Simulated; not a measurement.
# NbSb2 (space group C2/m, No. 12)

NbSb2 has the monoclinic space group C2/m (No. 12), Pearson symbol mS12. Cell: a = 10.228 Å, b = 3.615 Å, c = 8.311 Å, α = γ = 90.00°, β = 120.03°. Nb on 4i has 8 Sb at 2.827–2.964 Å and 1 Nb at 3.125 Å. Sb1 on 4i sees 5 Nb at 2.901–2.964 Å. Sb2 on 4i sees 1 Sb at 2.791 Å and 2 Sb at 3.024 Å and 3 Nb at 2.827–2.888 Å. (Neighbours: up to the widest gap in distance over summed covalent radii, below 1.35, at either atom; cation-cation and far metal-metal contacts left out.)
(The calculation used a cell of 6 atoms; values per cell refer to that cell.)

Computed with Kohn–Sham DFT with the PBEsol functional, run with PAW and 420 eV plane waves, spin-orbit coupling left out. Settings: 14×14×7 k-points, 0.05 eV Fermi–Dirac smearing.

The volume per atom is 22.17 Å³. The density comes out as 8.40 g/cm³ and the band gap is zero. The total energy is -5770.868 eV/atom (σ→0; compares only within this code and set-up).

Spin-orbit coupling, missing from the scalar runs, can matter with Sb. Stability against distortions was not tested. All final runs are without spin polarisation. The zero gap comes from valence and conduction bands that overlap by about 0.25 eV, in line with NbSb2 being a semimetal.
